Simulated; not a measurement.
NH2 on the 1x1 (111) surface of fcc Ag, one in a 2x2 cell, energies for each (29.8 Å²). Energies are against NH3(g) − ½ H2(g), without zero-point or thermal terms; each row is named by its start. No converged result for: 2 more starts.

The numbers are results of PBE (plane waves to 420 eV, PAW), not measurements.

Model: 19-atom slab, 7.1 Å thick at the start under the adsorbate (thin: gaps and levels are the slab's own), 6x6x1 mesh, Fermi-Dirac 0.1 eV, dipole correction, 8 atoms held, the rest relaxed; each run with such symmetry as its start has; spin-polarised, no spin-orbit, no U, no dispersion correction.

A negative adsorption energy means that the adsorbate is more stable on the surface than in its reference. Starts that drift may end in the same place. Heights count from the host atoms within 0.3 Å of the top one.

| starting site | E_ads (eV) | height (Å) | nearest host atom (Å) | bonded to | Δ work function (eV) | lateral drift (Å) | moment (μB) |
|---|---|---|---|---|---|---|---|
| top Ag | 1.16 | 1.73 | Ag 2.21 | Ag | -0.54 | 1.4 | 0.0 |
| hollow Ag-Ag-Ag over Ag at depth 4.7 Å | 1.14 | 1.73 | Ag 2.21 | Ag | -0.58 | 0.3 | 0.0 |
